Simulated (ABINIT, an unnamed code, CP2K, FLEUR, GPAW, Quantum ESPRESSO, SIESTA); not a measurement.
# One structure in several programs: MgH2 (P4_2/mnm, 6 atoms in the cell)

Self-consistent single point.

```
CELL_PARAMETERS angstrom
      4.53220     0.00000     0.00000
      0.00000     4.53220     0.00000
      0.00000     0.00000     3.02965
ATOMIC_POSITIONS crystal
  Mg 0.50000 0.50000 0.50000
  Mg 0.00000 0.00000 0.00000
  H  0.69557 0.69557 0.00000
  H  0.30443 0.30443 0.00000
  H  0.80443 0.19557 0.50000
  H  0.19557 0.80443 0.50000
```

All programs got the same cell, k-point mesh and kind of occupations (some realise fixed ones as a very narrow smearing) (in the unnamed code's words: kpoints.mp_grid.grid = 6 6 9; scf.occupations.method = fixed); potentials, basis and cutoffs are each program's usual ones.

```csv
code,model,pressure (GPa),largest force (eV/Å),gap on the mesh (eV),k-points,cutoff
ABINIT,"PBE, PAW (JTH v2.0 PBE PAW)",-0.70,0.003,3.869,50,30 Ha
GPAW,"PBE, GPAW PAW datasets PBE (gpaw-data 1.0.1)",-0.70,0.004,3.875,50,850 eV
SIESTA,"GGA PBE, numerical atomic orbitals DZP, PseudoDojo PBE standard norm-conserving potentials (rewritten from UPF to PSML)",1.08,0.011,3.812,168,grid 400 Ry
FLEUR,"PBE, all-electron FLAPW (FLEUR), scalar-relativistic valence",–,0.003,3.870,50,Kmax 4.4 1/bohr
unnamed code,"PBE, PAW files",-0.74,0.004,3.872,50,420 eV
Quantum ESPRESSO,"PBE, GBRV 1.5 ultrasoft (PBE) pseudopotentials",-0.64,0.003,3.868,50,40 Ry
CP2K,"PBE, GPW, DZVP-MOLOPT-SR-GTH basis, GTH-PBE potentials (GTH_POTENTIALS)",-1.97,0.100,3.246,164,grid 1000 Ry
```

A dash marks a value that a program does not give, or that is left out as unsure.

Gaps are read on the mesh. Another mesh or the band path gives a smaller gap, so these values are not converged in the mesh.

The spread over the programs that give each value: pressure within 3.05 GPa; largest force within 0.097 eV/Å; gap on the mesh within 0.629 eV.

The starting cell comes from a database of computed structures (which also holds hypothetical and non-ambient phases and stackings), without a prior relaxation at this level. Its lattice was rescaled by a random factor within 2.5 % of one. On the unnamed code's run: Another mesh or the band path of this cell gives a smaller gap, so this value is not converged in the mesh.

### Question
Why do the programs differ, and what cannot be compared?

### Answer
Differences of this kind can come from the potentials, where these differ, and from what each basis and cutoff leave unconverged. The zero of total energies and Fermi levels follows the potentials and each program's conventions, so they are not compared here. SIESTA and CP2K use small atom-centred bases, whose incompleteness enters pressures, forces and empty levels differently from a plane-wave cutoff. FLEUR treats all electrons, but the usual bases taken here (sphere radii, linearisation, local orbitals, empty states) were not tested for convergence, so the values are no reference for the others. The unnamed code's pressure is given at a fixed set of plane waves, as the other plane-wave codes print theirs; with its correction for the finite basis it is -0.64 GPa. The programs reduce the same mesh by symmetry to different extents, which changes the work and not the result. In the pressure, SIESTA (by 1.78) and CP2K (by 1.27) lie more than 1 GPa from the median of the plane-wave programs. In the gap, CP2K (by 0.624) lies more than 0.12 eV from the median of the plane-wave programs. In the force vectors, CP2K (by 0.104) lies more than 0.08 eV/Å from the median of the plane-wave programs.

The unnamed code is a quantum-chemistry and plane-wave program.

Keys are those of the unnamed code.
